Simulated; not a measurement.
Computed paths: interstitial H in polar orthorhombic HfO2, charge state -1

Consider interstitial H in polar orthorhombic HfO2, charge state -1. Calculation: PBE, PAW (plane waves to 420 eV).

Cell of 96 host sites held at the relaxed PBE lattice; the Γ point alone; Fermi-Dirac width 0.01 eV, spin-restricted; finite-size errors left in. Static, classical nuclei. Spin-orbit coupling is left out. The host's phase is taken as given; its stability against other phases was not computed. The charge state is imposed; whether it is stable for some Fermi level was not computed. H is bonded to an O atom at the start and at the saddle, as in a hydroxyl group, so it moves as a proton and the two extra electrons sit in states of the host: the barrier is not that of a hydride ion. Sites that were not tried, such as a hydride bound to Hf alone, may lie lower.

Barriers: single points on a 2×2×2 k-point mesh shifted by half a step at the bands' geometries.

```tsv
Route	Start site over the lowest site run (eV)	Hop (Å)	Forward barrier (eV)	Backward barrier (eV)	Neighbours at the start	Neighbours at the saddle	Saddle order	Forward, on the band's own sampling (eV)
a direct jump of one H atom	0.00	2.12	0.84	0.62	O at 0.99, O at 1.85 Å	Hf at 2.11, Hf at 2.18; O at 1.00, O at 1.89, O at 2.04 Å	not checked	0.84
```

Paths come from CI-NEB runs.   A further band (a concerted move, in which H travels most, 1.25 Å) gave 0.50 eV forward on its own sampling, 0.50 eV above the lowest site run, but a shoulder points to a second hump between its images, so it is not taken as a result. A further band (a concerted move, in which H travels most, 1.33 Å) gave 0.64 eV forward on its own sampling, 0.64 eV above the lowest site run, but a shoulder points to a second hump between its images, so it is not taken as a result. A further band (a concerted move, in which H travels most, 2.18 Å) gave 0.84 eV forward on its own sampling, 0.84 eV above the lowest site run, but a shoulder points to a second hump between its images, so it is not taken as a result.
